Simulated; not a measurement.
# Point defect V_O+N_O+N_O in metastable polar orthorhombic HfO2

Level of theory: PBE, PAW (plane waves to 420 eV). A supercell of 96 sites (2×2×2 repeats of a cell of 12 atoms) was used; the energies come from a 2×2×2 shifted sampling of its zone. Sites at the start: the O(1) site; O(1) 2.73 Å away; O(1) 2.73 Å away. Charged cells carry a point-charge image correction with potential alignment at far atoms. Dielectric constants: PBE linear response of the host. Host gap at this level: 4.36 eV. Finite-size and sampling errors can reach tenths of an eV here. PBE underestimates the host's gap, which shifts levels and can delocalise carriers. Spin–orbit coupling is left out, which matters for these heavy elements. Each state is the lowest found from its start.

Formation energies E_f are given with the Fermi level at the valence-band maximum. Chemical conditions: Hf-rich (Δμ(O) = -5.15 eV, Δμ(N) = -3.31 eV, bounded by rock-salt HfN; only phases computed here count, gases as isolated molecules at 0 K). Reference phases: N: N2 molecule in a box, O: O2 molecule in a box.

The name describes the start; the neighbours show where the atoms ended.

Charges with a result: +1, 0. Others weren't obtained, and one of them could lie lower, also by skipping a charge.

| charge | moment (μB) | point group | largest move off a lattice site (Å) | neighbours of the last N atom of the defect at the end (Å) | image correction with alignment (eV) | E_f, Hf-rich (eV) |
|---|---|---|---|---|---|---|
| +1 | 1.0 | C1 | 0.58 | Hf 2.09, Hf 2.12, Hf 2.18, O 2.65, O 2.67, Hf 2.69, O 2.71 | 0.02 | 2.67 |
| 0 | not spin-polarised | C1 | 0.60 | Hf 2.08, Hf 2.12, Hf 2.18, O 2.65, O 2.65, Hf 2.68, O 2.71 | 0.00 | 3.53 |

Point groups are those of the whole cell at tolerances of 0.03 and 0.1 Å ("near" where only the looser one holds); none is given for unsettled states.

Transition levels above the valence-band maximum: ε(+1/0) = 0.86 eV. On the lower envelope of the bound states, inside the gap: (+1/0) at 0.86 eV.

Flagged in the runs: a doubtful potential alignment, a host whose relaxation on this sampling wasn't shown to rest.

All states together cost roughly 3 core-hours.
